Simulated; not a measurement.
**Response to strain in AlSb**

Start from AlSb in the zinc blende structure (space group F-43m, No. 216; a = 6.157 Å). Axes: x, y, z lie along the cube axes.

Strains are applied to the cell and any free atomic positions relax; under biaxial strain the out-of-plane vector relaxes too; under stress the whole cell relaxes.

Computed with PBEsol, no SOC.

Candidates:
(a) biaxial strain −2.44 %, plane normal [110], relaxed out of plane
(b) uniaxial stress, 3 GPa tension along x
(c) biaxial strain +0.45 %, plane normal [110], relaxed out of plane
(d) isotropic strain +0.54 %
(e) tensor shear ε_xy = −1.33 %

For the base:

| Item | Value |
|---|---|
| Band gap | 1.14 eV |

### Question
Order them by band gap, highest first.

### Answer
(d) isotropic strain +0.54 % (1.17 eV), (c) biaxial strain +0.45 %, plane normal [110], relaxed out of plane (1.11 eV), (e) tensor shear ε_xy = −1.33 % (0.95 eV), (b) uniaxial stress, 3 GPa tension along x (0.92 eV), (a) biaxial strain −2.44 %, plane normal [110], relaxed out of plane (0.68 eV)

A biaxial case was relaxed in a doubled cell and then solved in the primitive one. Spin-orbit coupling, missing from the scalar runs, can matter with Sb. Stability under load was not tested beyond the relaxation.
